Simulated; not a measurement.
CsCl-type CuZn

The numbers are results of LDA (plane waves, PAW), not measurements.

Numerical settings: plane-wave cutoff 520 eV, 22×22×22 k mesh, Fermi–Dirac smearing of a width set by the program, no spin polarisation, scalar-relativistic PAW data made under PBE.

Cell (relaxed at this level):

Space group Pm-3m (No. 221); a = b = c = 2.8701 Å, α = β = γ = 90.00°

```tsv
atom	site	symmetry	x	y	z
Zn	1b	m-3m	0.5000	0.5000	0.5000
Cu	1a	m-3m	0.0000	0.0000	0.0000
```

```yaml
elastic constant C11: 166 GPa
elastic constant C12: 148 GPa
elastic constant C44: 102 GPa
Voigt–Reuss–Hill bulk modulus: 154 GPa
polycrystal shear modulus (Hill average): 42.3 GPa
young_modulus: 116 GPa
poisson_ratio: 0.374
```

Elastic constants are with the ions relaxed.

Computing time: very roughly 6 core-minutes.

The program is an electronic-structure code.
